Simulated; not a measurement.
# Response to strain in Ag

Consider Ag in the fcc (Cu type) structure (space group Fm-3m, No. 225; a = 4.148 Å; relaxed with 0.1 eV smearing). Axes: x, y, z lie along the cube axes.

Strains are applied to the cell and any free atomic positions relax; under biaxial strain the out-of-plane vector relaxes too.

Computed with PBE, spin-orbit coupling left out.

Notes on the quantities. energy relative to the base: free energy F.

| biaxial strain, plane normal [001], relaxed out of plane (%) | energy relative to the base (meV/atom) |
|---|---|
| -3 | 8.9 |
| -2.5 | 5.9 |
| -2 | ? |
| -1.5 | 2.0 |
| -1 | 0.8 |
| -0.5 | 0.2 |
| 0 | 0.0 |

**Question.** Fit ΔE = Aε² + Bε³ (ε in %) to the rows shown and predict the withheld row.

**Answer.** Least squares on the printed values gives A = 0.752 and B = -0.079 meV/atom (largest residual 0.0 meV/atom); this predicts 3.6 meV/atom, and the run gives 3.6 meV/atom, in agreement.

No phonon test of stability was made.
